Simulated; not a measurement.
Starting geometry of a relaxation of a model of amorphous Ti₁₇Al₁₄C₁₇O₃, as a machine-learned potential (CHGNet) left it. It is a model cell: composition and starting density were chosen by hand, and all elements were melted together.

```xyz
51
Lattice="8.5235 0.0000 0.0000 0.0000 8.5235 0.0000 0.0000 0.0000 8.5235" Properties=species:S:1:pos:R:3 pbc="T T T"
Ti     2.1125     2.6391     4.8745
Ti     8.2710     6.3238     2.7568
Ti     3.8422     4.4006     8.0312
Ti     6.2468     6.0287     0.7606
Ti     0.8697     3.3013     0.3338
Ti     1.1089     1.1823     2.6747
Ti     3.5532     2.5542     1.8665
Ti     7.7210     0.1953     0.6401
Ti     4.8801     2.9255     5.6859
Ti     0.8589     4.8116     6.3041
Ti     4.1421     5.1663     2.3475
Ti     1.6606     7.1210     4.9242
Ti     6.7769     3.9972     7.4214
Ti     3.6555     0.2929     4.9081
Ti     4.6410     6.9343     7.1481
Ti     7.8049     6.9858     6.9720
Ti     6.8905     3.5330     2.1139
Al     3.0102     0.9920     7.7905
Al     4.9562     8.3616     1.0426
Al     5.4703     2.0321     8.5194
Al     5.5067     7.2779     3.4475
Al     1.3686     4.2785     2.9759
Al     2.8191     7.5676     2.2711
Al     6.2644     0.7550     6.3426
Al     1.9204     6.0747     0.3157
Al     7.6692     2.8148     4.7841
Al     6.6117     5.2458     4.8612
Al     5.7914     1.3519     3.3583
Al     3.6400     5.2538     5.0920
Al     0.4379     1.2213     6.5857
Al     7.8968     8.4406     4.4450
C      6.3220     5.5480     2.8021
C      5.2104     4.9896     6.3314
C      3.8337     3.5981     3.7918
C      5.3894     3.8636     0.7494
C      4.0187     6.5530     0.6973
C      1.3951     0.6767     4.7334
C      8.4588     6.4538     0.5107
C      3.5970     6.8772     3.9088
C      8.2485     6.3976     5.0123
C      3.0672     2.8241     6.7871
C      3.9694     2.1496     3.9497
C      2.4503     4.3086     1.2072
C      2.3359     6.3560     6.7919
C      6.2398     7.9121     8.0001
C      2.7853     7.7736     6.7523
C      8.2272     5.2265     8.2344
C      1.6453     2.9548     6.9786
O      2.1840     1.4334     0.8732
O      8.2253     2.1082     1.3718
O      8.2370     8.2957     2.5810
```

Calculation: PBE, scalar-relativistic without spin-orbit coupling (plane waves to 420 eV, PAW). Sampling: one k-point at (1/4, 1/4, 1/4); Fermi-Dirac width 0.1 eV; no spin polarisation. One k-point is coarse where levels lie close to the Fermi energy, as here: forces can move by some tenths of an eV/Å on a denser mesh. The cell may change its volume, not its shape.

Neighbours within Ti-Ti 3.12 Å, Ti-Al 2.89 Å, Ti-C 2.40 Å, Ti-O 2.49 Å, Al-Al 2.66 Å, Al-C 2.17 Å, Al-O 2.24 Å, C-C 1.78 Å, C-O 1.70 Å, O-O 1.58 Å count as bonded. Two cations that share two anions don't count as bonded, nor two that share one unless they lie closer than Ti-Ti 3.04 Å, Ti-Al 2.81 Å, Ti-C 2.33 Å, Al-Al 2.59 Å, Al-C 2.11 Å, C-C 1.63 Å.

### Question
What does the relaxation do?

### Answer
The energy falls by 38 meV/atom in 18 steps, and the largest force component goes from 1.37 to 0.025 eV/Å. Self-consistency was reached. The volume changes by +1.0 %, to 625.3 Å³ (the energy change holds a step of up to some meV/atom where a fresh plane-wave basis is taken at the new cell). Stress components of up to 3.4 GPa stay. Mean coordination at one set of cut-offs (Ti and Al count only their O neighbours here, not the C and metal atoms around them): Ti 0.59 to 0.59, Al 0.14 to 0.14, C 5.47 to 5.41, O 4.00 to 4.00.

### Question
How do the atoms move (Å, apart from the cell's own change and a common shift)?

### Answer

```
atom     dx     dy     dz
----  -----  -----  -----
Al30   0.45  -0.49   0.01
C48   -0.40  -0.22  -0.25
C41   -0.40   0.30   0.02
C44   -0.32   0.30   0.12
Ti9   -0.27  -0.06   0.25
Al18   0.29   0.15  -0.06
Ti5    0.25  -0.13  -0.12
O51   -0.22   0.14   0.10
Ti6    0.08  -0.15  -0.22
Al29  -0.16  -0.19   0.06
C37    0.11  -0.10  -0.21
C46   -0.14   0.21  -0.03
C39    0.10  -0.19   0.06
Ti14   0.01   0.01  -0.20
Ti17   0.19  -0.03  -0.05
Al28   0.10   0.13   0.11
Al26   0.01  -0.04   0.19
O49    0.03   0.04  -0.18
O50    0.17   0.00  -0.01
C38   -0.12   0.11   0.03
Ti11   0.12  -0.07   0.10
Al23  -0.01  -0.15   0.04
Al31   0.13   0.02   0.09
Al20   0.12   0.07   0.07
C47   -0.09   0.11   0.06
Ti10  -0.11   0.05  -0.08
C35    0.06   0.04   0.13
Ti1   -0.06  -0.09  -0.10
Ti12   0.10  -0.08  -0.07
Ti13  -0.07   0.11  -0.03
Ti3    0.06   0.04   0.11
C40    0.06   0.04  -0.11
Al25  -0.12  -0.03   0.01
C42    0.09   0.03   0.09
Ti15  -0.11   0.05  -0.02
C34    0.10  -0.03   0.05
Ti8   -0.09  -0.02   0.05
C32    0.04   0.03   0.09
Ti7    0.05  -0.04   0.08
Ti2    0.01   0.07  -0.06
C45   -0.05  -0.02  -0.07
C43    0.08  -0.01   0.03
Al22   0.05   0.03  -0.06
Ti16   0.05   0.07  -0.01
Al19  -0.03   0.01  -0.07
C33   -0.07   0.01   0.01
Al27   0.06  -0.03   0.01
C36   -0.06  -0.01  -0.01
Al21   0.03   0.04  -0.02
Ti4   -0.04  -0.01   0.01
Al24  -0.02  -0.01   0.03
```
